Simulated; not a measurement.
Consider a (001) superlattice of 1 layers of MgO and 7 of ZnO (both in the rock salt type), in-plane lattice that of MgO; the cell holds Mg1O8Zn7 (ZnO held in this type, which need not be the stable form).

Method: PBE (plane waves to 420 eV, PAW). Scalar-relativistic, without spin–orbit coupling; PBE gaps are too small against experiment. Its k-point mesh 8×8×2, Fermi–Dirac width 0.01 eV.

Problem. Predict its period and gap.

Solution. 
| Quantity | Value |
|---|---|
| period | 17.64 Å |
| in-plane lattice vector | 3.008 Å |
| strain of bulk ZnO held on this lattice, in plane and along the normal | -1.76 %, then +2.43 % |
| PBE gap of the superlattice over the mesh and listed points off it | 0.90 eV |
